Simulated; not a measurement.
Carrier properties of ZnTe under load (space group Imm2)

Consider the following.

```yaml
crystal:
  lattice:
    - [0.02337, 3.07978, 3.03206]
    - [3.07978, 0.02337, 3.03206]
    - [3.10315, 3.10315, 0.00000]
  atoms:
    - { symbol: Zn, position: [0.49880, 0.49880, 0.50120] }
    - { symbol: Te, position: [0.25120, 0.25120, 0.24880] }
```

All values below come from r2SCAN with spin-orbit coupling, rigid bands (plane waves, PAW). Condition of this run: uniaxial stress along [110] of -1 GPa (compression positive) (the target of the relaxation). How the cell was made: cell and atoms relaxed with r2SCAN, then loaded as said.

```
Quantity                                                                                                                                                          Result
---------------------------------------------------------------------------------------------------------------------------------------  -------------------------------
band gap                                                                                                                                                         1.45 eV
electron conductivity mass (300 K, dilute)                                                                                                                      0.116 mₑ
hole conductivity mass (300 K, dilute)                                                                                                   0.45 (x), 0.45 (y), 0.43 (z) mₑ
effective density of states N_c (300 K)                                                                                                                      9.4e17 cm⁻³
effective density of states N_v (300 K)                                                                                                                      7.3e18 cm⁻³
density-of-states mass, electrons                                                                                                                               0.112 mₑ
density-of-states mass, holes                                                                                                                                    0.44 mₑ
Seebeck coefficient, n-type 1e19 cm⁻³, 300 K                                                                                                                    -73 μV/K
Seebeck coefficient, p-type 1e19 cm⁻³, 300 K                                                                                                                    237 μV/K
best p-type power factor at 300 K for τ = 10 fs (best axis; densities from 1e16 to 1e21 cm⁻³ tried, whether or not they can be reached)      5.4 μW/(cm·K²) at 1e20 cm⁻³
```

Rigid bands; masses and Seebeck coefficients take one relaxation time τ for all states and one kind of carrier; polarons and phonon drag are left out.
